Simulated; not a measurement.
Response to strain in CdI2

The reference is CdI$_{2}$ in the CdI2 type structure (space group P-3m1, No. 164; layered, stacked along the Cartesian z axis).

```
CELL_PARAMETERS angstrom
      4.24216     0.00000     0.00000
     -2.12108     3.67382     0.00000
      0.00000     0.00000     6.82248
ATOMIC_POSITIONS crystal
  Cd 0.00000 0.00000 0.00000
  I  0.33333 0.66667 0.25360
  I  0.66667 0.33333 0.74640
```

Cartesian axes are those of the cell as printed.

Strains are applied to the cell and any free atomic positions relax.

Method: PBE-D3(BJ), PAW, 420 eV (without spin-orbit coupling).

Notes on the quantities. energy relative to the base: free energy F.

| uniaxial strain ε_xx (%) | energy relative to the base (meV/atom) |
|---|---|
| -3 | 4.6 |
| -2.5 | 3.1 |
| -2 | ? |
| -1.5 | 1.1 |
| -1 | 0.5 |
| -0.5 | 0.1 |
| 0 | 0.0 |

Fit ΔE = Aε² + Bε³ (ε in %) to the rows shown and predict the withheld row.

Least squares on the printed values gives A = 0.456 and B = -0.018 meV/atom (largest residual 0.0 meV/atom); this predicts 2.0 meV/atom, and the run gives 2.0 meV/atom, in agreement.

Whether these cells are dynamically stable was not tested.
